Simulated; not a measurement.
Start from GaS in the beta-GaS type structure (space group P6_3/mmc, No. 194; layered, stacked along the Cartesian z axis).

```
CELL_PARAMETERS angstrom
      3.53437     0.00000     0.00000
     -1.76719     3.06086     0.00000
      0.00000     0.00000    15.04134
ATOMIC_POSITIONS crystal
  Ga 0.33333 0.66667 0.16958
  Ga 0.66667 0.33333 0.66958
  Ga 0.66667 0.33333 0.83042
  Ga 0.33333 0.66667 0.33042
  S  0.33333 0.66667 0.59699
  S  0.66667 0.33333 0.09699
  S  0.66667 0.33333 0.40301
  S  0.33333 0.66667 0.90301
```

Method: Kohn–Sham DFT with the PBEsol-D3(BJ) functional, run with PAW and 420 eV plane waves, without spin-orbit coupling.

Before the change:

* **Band gap**: 1.29 eV
* **Density**: 4.15 g/cm³
* **Gap character**: indirect, Γ → M
* **Width of the top valence band**: 2.16 eV

Perturbation: the layers are restacked (two layers a cell, second turned by 180° and shifted by a/√3 the other way, start P6_3/mmc; a/√3 is a third of the long diagonal of a hexagonal layer's cell, and shifts in brackets are in units of the in-plane vectors) and relaxed.

Starting cell:

```
CELL_PARAMETERS angstrom
     -1.76719    -3.06086     0.00000
     -1.76719     3.06086     0.00000
      0.00000     0.00000   -15.04134
ATOMIC_POSITIONS crystal
  S  0.66667 0.33333 0.00000
  Ga 0.33333 0.66667 0.92741
  Ga 0.33333 0.66667 0.76657
  S  0.66667 0.33333 0.69398
  S  0.00000 0.00000 0.50000
  Ga 0.33333 0.66667 0.42741
  Ga 0.33333 0.66667 0.26657
  S  0.00000 0.00000 0.19398
```

### Question
What happens to the band gap, density, gap character and width of the top valence band?

### Answer
The band gap decreases by 0.05 eV, from 1.29 eV to 1.24 eV; the density grows by about 0.03 g/cm³, from 4.15 g/cm³ to 4.19 g/cm³; the gap character (in this cell's own zone, which can be folded) changes from indirect, Γ → M to indirect, Γ → L; the width of the top valence band rises by 0.242 eV, from 2.16 eV to 2.41 eV.

Whether these cells are dynamically stable was not tested.
